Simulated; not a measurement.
Adsorption energy and surface dipole of Cl on the 1x1 (111) surface of fcc Ni, ferromagnetic, one in a 2x2 cell, started at the site 'hollow Ni-Ni-Ni over Ni at depth 2.0 Å', worked from the runs' numbers; total energies count from the potentials' own zero.

Method: RPBE, at the PBE geometry (plane waves to 420 eV, PAW).

Model: 17-atom slab, 6.0 Å thick at the start under the adsorbate (thin: gaps and levels are the slab's own), 7x7x1 mesh, Fermi-Dirac 0.1 eV, dipole correction, single point; on the structure that PBE left under its start's symmetry; spin-polarised, no spin-orbit, no U, no dispersion correction. At the end it is bonded to 3 Ni. In PBE this state lies 0.06 eV over the lowest of the starts that converged ('bridge Ni-Ni (span 2.5 Å)').

| quantity | value |
|---|---|
| slab with the adsorbate | -94596.191 eV |
| clean slab, same cell and mesh | -93511.166 eV |
| reference, ½ Cl2(g) | -1083.309 eV |
| area of the cell | 21.45 Å² |
| change of the step from the bottom to the top vacuum level | 0.022 eV |

**Question.** What is the adsorption energy against this reference?

**Answer.** E(slab + adsorbate) − E(slab) − E(reference) = -1.72 eV, so in this state the adsorbate is more stable than in the reference, at a coverage of 4.66 a nm².
